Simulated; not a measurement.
Consider NaCl in the rock salt structure (space group Fm-3m, No. 225).

```yaml
crystal:
  lattice:
    - [0.00000, 2.84777, 2.84777]
    - [2.84777, 0.00000, 2.84777]
    - [2.84777, 2.84777, 0.00000]
  atoms:
    - { symbol: Na, position: [0.00000, 0.00000, 0.00000] }
    - { symbol: Cl, position: [0.50000, 0.50000, 0.50000] }
```

Cartesian axes are those of the cell as printed.

All numbers come from PBE/PAW, no spin-orbit coupling.

Strains are applied to the cell and any free atomic positions relax; under biaxial strain the out-of-plane vector relaxes too.

One change was made to it. Results:

```csv
quantity,base,after
"valence-band top at Γ (three highest levels, from the VBM)","0.00, 0.00, 0.00 eV","0.00, -0.02, -0.02 eV"
band gap,5.00 eV,5.07 eV
shortest interatomic distance,2.848 Å,2.805 Å
```

### Question
Which of these changes matches the shifts?
(A) biaxial strain −1.50 %, plane normal [001], relaxed out of plane
(B) biaxial strain −2.00 %, plane normal [001], relaxed out of plane
(C) biaxial strain +2.50 %, plane normal [001], relaxed out of plane

### Answer
A, biaxial strain −1.50 %, plane normal [001], relaxed out of plane. For comparison, the shortest interatomic distance in the other runs: biaxial strain −2.00 %, plane normal [001], relaxed out of plane gives 2.791 Å; biaxial strain +2.50 %, plane normal [001], relaxed out of plane gives 2.814 Å.

No phonon test of stability was made.
